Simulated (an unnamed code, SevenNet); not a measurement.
For AlB2-type AlB2, the machine-learned potential SevenNet-l3i5 (trained on PBE and PBE+U data) gives:

| Quantity | Value |
|---|---|
| lattice parameter a | 3.007 Å |
| c axis length | 3.278 Å |

Question: What does Hartree–Fock in the unnamed code (PAW) give for the same quantities?

Answer: 
- lattice constant a: 3.016 Å (increases by 0.3 %)
- lattice parameter c: 3.318 Å (goes up by 1.2 %)

For comparison: lattice constant a 3.006 Å (measured, 300 K, not corrected to a static lattice, Al-deficient sample, Al0.89B2; as tabulated in Loa et al. (2002), arXiv:cond-mat/0206051); lattice parameter c 3.255 Å (measured, 300 K, not corrected to a static lattice, Al-deficient sample, Al0.89B2; as tabulated in Loa et al. (2002), arXiv:cond-mat/0206051).

Changes are worked out from the printed values.

Unless a cell is named, each level is at its own relaxed cell (SevenNet-l3i5 8.56, Hartree–Fock 8.71 Å³/atom).

The unnamed code's density-functional and Hartree–Fock values are scalar-relativistic unless marked +SOC, with PAW data made under PBE.

The unnamed code is an electronic-structure program.
